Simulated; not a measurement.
Input:

```xyz
2
Lattice="4.1140 0.0000 0.0000 0.0000 4.1140 0.0000 0.0000 0.0000 4.0153" Properties=species:S:1:pos:R:3 pbc="T T T"
Tl     0.0000     0.0000     0.0000
Br     2.0570     2.0570     2.0076
```

No spin polarisation.

All numbers come from an electronic-structure code, PBE, PAW, cutoff 420 eV, no spin-orbit coupling. Settings: 8×8×8 k-points, 0.05 eV Fermi–Dirac smearing.

Predict the pressure (mean of the normal stresses, compression positive).

-0.39 GPa.

Predict the electron mass.

0.18 mₑ along k, 0.25 mₑ across (at X).

With Tl present, leaving out spin-orbit coupling can change the band edges. The levels and masses belong to the bands next to the band gap. The cells carry an imposed strain or load. Masses are band curvatures over ±0.01 Å⁻¹ around the edge. Along k means along the line from Γ to the band edge. Stability against distortions was not tested. The cell was made from TlBr in the CsCl type structure (space group Pm-3m, No. 221) by this change: biaxial strain +1.50 %, plane normal [001], relaxed out of plane.
